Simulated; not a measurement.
Start from YN in the rock salt structure (space group Fm-3m, No. 225; a = 4.896 Å).

Method: Kohn–Sham DFT with the r2SCAN functional, run with PAW and 500 eV plane waves, no spin-orbit coupling.

Base values:

```
Item                             Value
-----------------------------  -------
Smallest direct gap            0.98 eV
Shortest interatomic distance  2.448 Å
```

One thing is altered: a hydrostatic pressure of 10 GPa.

Q: How does this affect the smallest direct gap?

A: The smallest direct gap shrinks by 0.14 eV (0.98 eV → 0.84 eV).

Q: What is the mean deformation potential ΔEg/Δln V of the fundamental gap, which is indirect (Γ to X), over this pressure range?

A: It is +1.8 eV: the indirect gap shrinks from 0.58 eV to 0.49 eV as the volume falls.

Q: Estimate the effect on the shortest interatomic distance.

A: The shortest interatomic distance decreases by 0.043 Å, from 2.448 Å to 2.405 Å.

Load acts through the strain it causes; cell and atoms are relaxed under it. Stability against distortions was not tested. No other phases were tried under pressure.
